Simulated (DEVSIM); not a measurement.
Structure: GaP p-i-n diode, at 300 K.

```csv
layer (left to right),material,thickness (μm),Nd (cm⁻³),Na (cm⁻³),τn (s),τp (s)
1,GaP,0.280,-,3.2e17,8.9e-7,8.9e-7
2,GaP,46.0,9.8e13,-,8.9e-7,8.9e-7
3,GaP,0.440,3.9e16,-,8.9e-7,8.9e-7
```

Left contact: ohmic. Right contact: ohmic. Voltage is applied to the left contact. Recombination: SRH at mid-gap, Auger. Mobility is constant in doping.

This is a model device: material constants are rounded textbook-type values typed into the input, and sizes, dopings and lifetimes were drawn at random. Values at 300 K.

```csv
parameter,GaP
gap (eV),2.26
affinity (eV),3.8
permittivity,11.1
Nc (cm⁻³),1.8e19
Nv (cm⁻³),1.9e19
μn (cm²/Vs),250
μp (cm²/Vs),150
Cn (cm⁶/s),1e-30
Cp (cm⁶/s),1e-30
```

DEVSIM, 1D drift-diffusion, Boltzmann statistics, complete ionisation; no tunnelling, impact ionisation, image-force lowering or self-heating.

Problem. Give the dark forward current.

Solution. 
```json
[
 {"V (V)": "0.50", "J (A/cm²)": "5.4e-14"},
 {"V (V)": "0.80", "J (A/cm²)": "2.1e-11"},
 {"V (V)": "0.90", "J (A/cm²)": "1.6e-10"},
 {"V (V)": "1.05", "J (A/cm²)": "3.2e-9"},
 {"V (V)": "1.20", "J (A/cm²)": "7.2e-8"},
 {"V (V)": "1.35", "J (A/cm²)": "2.3e-6"},
 {"V (V)": "1.45", "J (A/cm²)": "4.5e-5"},
 {"V (V)": "1.60", "J (A/cm²)": "0.0071"},
 {"V (V)": "1.75", "J (A/cm²)": "0.20"},
 {"V (V)": "1.90", "J (A/cm²)": "2.7"},
 {"V (V)": "2.00", "J (A/cm²)": "8.2"},
 {"V (V)": "2.15", "J (A/cm²)": "25"},
 {"V (V)": "2.30", "J (A/cm²)": "55"},
 {"V (V)": "2.45", "J (A/cm²)": "97"},
 {"V (V)": "2.55", "J (A/cm²)": "130"},
 {"V (V)": "2.70", "J (A/cm²)": "200"},
 {"V (V)": "2.85", "J (A/cm²)": "280"},
 {"V (V)": "3.00", "J (A/cm²)": "370"},
 {"V (V)": "3.10", "J (A/cm²)": "440"},
 {"V (V)": "3.25", "J (A/cm²)": "550"}
]
```
